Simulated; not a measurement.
Start from V₂O₃ in the corundum structure (space group R-3c, No. 167; a = 4.9733 Å, c = 14.0094 Å (hexagonal axes); ferromagnetic).

Level of theory: r2SCAN, PAW, cutoff 500 eV, no spin-orbit coupling.

Before the change:

```
Quantity              Result
-------------------  -------
c/a ratio              2.817
Lattice parameter a  4.973 Å
```

The change: a hydrostatic pressure of 0.7 GPa.

What happens to the c/a ratio and lattice parameter a?

The c/a ratio remains 2.817; the lattice parameter a shrinks by 0.005 Å to 4.968 Å.

The magnetic state is the one reached from the starting moments; the real material's order can differ, and small cells can't hold many antiferromagnetic ones. Load acts through the strain it causes; cell and atoms are relaxed under it. No phonon test of stability was made. No Hubbard U is applied, and correlation can decide whether such a compound is a metal.
